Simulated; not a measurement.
Lattice thermal conductivity of CuI (zinc blende, F-43m) at 300 K from a three-phonon Boltzmann calculation with natural isotopes (plane waves, PAW). Reference run: PBEsol, third-order constants from a 54-atom supercell out to 5.4 Å, harmonic mesh 6×6×6, k mesh 6×6×6, scattering mesh 15×15×15. Dynamical quadrupoles are not included in the interpolation of the phonons between the solved wave vectors. Spin-orbit coupling is not included. Four-phonon scattering is left out too, and measured conductivities of this strongly anharmonic crystal are much lower than those below. Each functional has its own relaxed lattice constant. Unless called populations, κ holds the coherence term between modes besides the Boltzmann populations.

| run | highest ν (THz) | κ (W/m/K) |
|---|---|---|
| PBEsol, reference | 4.79 | 12 |
| LDA | 5.12 | 15 |
| PBE | 4.16 | ___ |

**Question.** Some entries are withheld; supply them.

**Answer.** 
- PBE, κ (W/m/K): 7.9

The PAW data sets were generated under PBE; for the other functionals, their frozen cores and local potentials are regenerated.

The program is a quantum-chemistry and plane-wave code.
